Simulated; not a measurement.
A calculation on ZrAu2 (I4/mmm, No. 139; starting structure from the Materials Project) returned lattice constant a 3.596 Å, lattice parameter c 8.848 Å, cohesive energy 4.70 eV/atom.

**Question.** Which level of theory produced these numbers?
A. PBE-D3(BJ)
B. LDA
C. PBEsol
D. PBE

**Answer.** D, PBE

The others give: PBEsol 3.542 Å, 8.730 Å, 5.39 eV/atom; LDA 3.517 Å, 8.657 Å, 6.03 eV/atom; PBE-D3(BJ) 3.547 Å, 8.771 Å, 5.33 eV/atom.

Unless a cell is named, each level is at its own relaxed cell (LDA 17.84, PBE 19.07, PBE-D3(BJ) 18.39, PBEsol 18.26 Å³/atom).

Caveats: the relaxation could not lower the start's symmetry, so the cell can be a saddle point above a distorted one (PBEsol, LDA, PBE-D3(BJ), PBE). The program's density-functional and Hartree–Fock values are scalar-relativistic unless marked +SOC, with PAW data made under PBE.
